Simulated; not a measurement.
**A computed series for AlN: response to strain**

The parent structure is AlN in the wurtzite structure (space group P6_3mc, No. 186).

```
CELL_PARAMETERS angstrom
      3.11381     0.00000     0.00000
     -1.55691     2.69664     0.00000
      0.00000     0.00000     4.98335
ATOMIC_POSITIONS crystal
  Al 0.33333 0.66667 0.00000
  Al 0.66667 0.33333 0.50000
  N  0.33333 0.66667 0.38200
  N  0.66667 0.33333 0.88200
```

Cartesian axes are those of the cell as printed.

Strains are applied to the cell and any free atomic positions relax; under biaxial strain the out-of-plane vector relaxes too.

Calculations: PBEsol, PAW, 420 eV (no spin-orbit coupling).

```csv
"biaxial strain, plane normal [001], relaxed out of plane (%)",band gap (eV)
0,4.09
0.6,3.97
1.2,3.85
1.8,?
2.4,3.61
3,3.49
```

Question: Fit E_g = E₀ + Dε (ε in %) to the rows shown and predict the withheld row.

Answer: Least squares on the printed values gives E₀ = 4.09 eV, D = -200 meV per % of strain (largest residual 0.00 eV); this predicts 3.73 eV, and the run gives 3.73 eV, in agreement.

No phonon test of stability was made.
